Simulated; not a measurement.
## Element substitutions in BeTe

Consider BeTe in the zinc blende structure (space group F-43m, No. 216; a = 5.605 Å).

Each row replaces one element on all its sites; cell and atoms are relaxed.

All numbers come from DFT with PBEsol, PAW potentials and a 420 eV plane-wave cutoff, no spin-orbit coupling, earlier PAW set.

| variant | shortest interatomic distance | density |
|---|---|---|
| base | 2.427 Å | 5.15 g/cm³ |
| Be → Nb | 2.684 Å | 6.15 g/cm³ |
| Te → Ni | 2.016 Å | 4.46 g/cm³ |
| Te → Pt | 2.153 Å | 11.04 g/cm³ |

No phonon test of stability was made. As relaxed here, NbTe, BeNi and BePt are hypothetical phases, not in the database extracts checked. Starting moments died away, wholly or in part, for Te → Ni; another magnetic solution may exist. All final runs are without spin polarisation. An odd electron count without spin: NbTe. NbTe has a high density of states at the Fermi level and may be magnetic at this level.
